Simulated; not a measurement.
**One collective hop of interstitial Ag in rock-salt AgCl, charge state +1**

Defect: interstitial Ag in rock-salt AgCl, charge state +1. Method: PBE, PAW (plane waves to 420 eV).

Cell of 64 host sites held at the relaxed PBE lattice; one k-point at (0.250, 0.250, 0.250); Fermi-Dirac width 0.01 eV, spin-restricted; finite-size errors left in. Static, classical nuclei. The charge state is imposed; whether it is stable for some Fermi level was not computed. Sites that were not tried may lie lower.

Barriers: single points on a 2×2×2 k-point mesh shifted by half a step at the bands' geometries.

```csv
Route,Start site over the lowest site run (eV),Hop (Å),Forward barrier (eV),Backward barrier (eV),Neighbours at the start,Neighbours at the saddle,Saddle order,"Forward, on the band's own sampling (eV)"
"several atoms move together, Ag the farthest",0.00,2.22,0.18,0.18,"Ag at 2.99, 3 Ag at 3.00; 2 Cl at 2.53, Cl at 2.54, Cl at 3.08 Å",Ag at 3.08; 2 Cl at 2.37 Å,first order,0.18
```

Paths come from climbing-image nudged elastic band runs.  

The whole set of runs took around 7 core-hours (rough).
